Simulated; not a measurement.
The starting structures come from a database of crystals and need not be the phases stable at ambient conditions.

By PBEsol, the system below comes out a metal.

# Open channels of HfOs (Pm-3m, CsCl type, not sure to be the ambient phase, 2 atoms a cell, 17.1 Å³ an atom, -4 GPa at this level) against energy

Level of theory: PBEsol (plane waves, PAW).

Direction: normal of (001); mesh across the current 28×28; rigid bands, no spin-orbit coupling.

```csv
E − E_F (eV),"G/A, both spins (10¹⁵ S/m²)"
-1.5,1.4
-1.3,1.3
-1.1,1.1
-0.9,0.67
-0.7,0.51
-0.5,0.43
-0.3,0.37
-0.1,…
0.1,…
0.3,0.28
0.5,0.29
0.7,0.54
0.9,1.2
1.1,1.4
1.3,1.3
1.5,1.4
```

Problem. Complete the blanks.

Solution. 
- -0.1, G/A, both spins (10¹⁵ S/m²): 0.34
- 0.1, G/A, both spins (10¹⁵ S/m²): 0.30
